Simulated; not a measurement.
# (InP)n/(MgSe)m (11-20) superlattices, wurtzite type

Atoms and period relaxed at a fixed in-plane lattice; gaps on the mesh and listed points. Materials are held in the type named, stable or not.

Level of theory: PBE (plane waves to 420 eV, PAW). Scalar-relativistic, without spin–orbit coupling; PBE gaps are too small against experiment.

```
n/m  in-plane lattice  period (Å)  PBE gap (eV)
---  ----------------  ----------  ------------
2/2              MgSe        8.50          1.42
2/4              MgSe       12.77          1.57
4/2              MgSe       12.70          1.01
7/1              MgSe       16.86          0.67
```
